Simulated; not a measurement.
The parent structure is PtS$_{2}$ in the CdI2 type structure (space group P-3m1, No. 164; a = 3.559 Å, c = 4.385 Å; layered).

Structures relaxed with plane-wave PAW DFT at the PBEsol-D3(BJ) level (unnamed code 420 eV), no spin-orbit coupling. This level pulls the layers of PtS$_{2}$ much too close together: c comes out far shorter than measured, so the base's (00l) lines lie at too high angles.

Base:

Simulated powder pattern, Cu Kα, λ = 1.54184 Å (kinematic, ideal powder, no thermal factors, no anomalous dispersion; the 14 strongest lines at most, above 2 %, up to 2θ = 90°):

```csv
2θ (°),I/Imax (%),hkl
20.25,54,(001)
28.97,51,(100)
35.60,100,(101)
51.13,43,(012)
51.34,27,(110)
55.75,23,(111)
60.03,7.2,(200)
64.04,18,(021)
67.83,7.0,(112)
71.43,11,(013)
75.39,14,(202)
82.86,6.0,(210)
86.09,9.7,(113)
86.42,17,(211)
```

Now apply this change: a fraction x = 0.25 of the Pt sites is given to Te, ordered in a cell of 12 atoms (starting symmetry P-3m1) and fully relaxed.

Starting cell:

```
CELL_PARAMETERS angstrom
     -1.83398    -3.17654     0.00000
     -1.83398     3.17654     0.00000
      0.00000     0.00000   -18.07423
ATOMIC_POSITIONS crystal
  Pt 0.00000 0.00000 0.00000
  Te 0.00000 0.00000 0.75000
  Pt 0.00000 0.00000 0.50000
  Pt 0.00000 0.00000 0.25000
  S  0.33333 0.66667 0.93221
  S  0.33333 0.66667 0.68221
  S  0.33333 0.66667 0.43221
  S  0.33333 0.66667 0.18221
  S  0.66667 0.33333 0.81779
  S  0.66667 0.33333 0.56779
  S  0.66667 0.33333 0.31779
  S  0.66667 0.33333 0.06779
```

### Question
How do the reflections move or split?

### Answer

Simulated powder pattern, Cu Kα, λ = 1.54184 Å (kinematic, ideal powder, no thermal factors, no anomalous dispersion; the 14 strongest lines at most, above 2 %, up to 2θ = 90°):

| 2θ (°) | I/Imax (%) | hkl |
|---|---|---|
| 18.93 | 56 | (004) |
| 23.72 | 7.1 | (005) |
| 28.69 | 52 | (100) |
| 34.60 | 100 | (104) |
| 37.56 | 14 | (105) |
| 48.63 | 30 | (018) |
| 50.83 | 30 | (110) |
| 52.88 | 14 | (019) |
| 54.72 | 21 | (114) |
| 59.41 | 7.2 | (200) |
| 62.95 | 18 | (024) |
| 72.99 | 9.2 | (208) |
| 81.93 | 6.0 | (210) |
| 85.04 | 16 | (214) |

The indices refer to each structure's own conventional cell; one index is shown for lines that coincide.

The layers next to Te move apart while the Pt layers stay collapsed on each other. The shift of the (00l) lines and the extra lines such as (005) and (105) therefore rest partly on the too short spacing of the base, and needn't carry over to real PtS$_{2}$.

Each cell is one ordered arrangement of few atoms, which overstates ordering effects compared with a random alloy. Whether these cells are dynamically stable was not tested. All final runs are without spin polarisation.
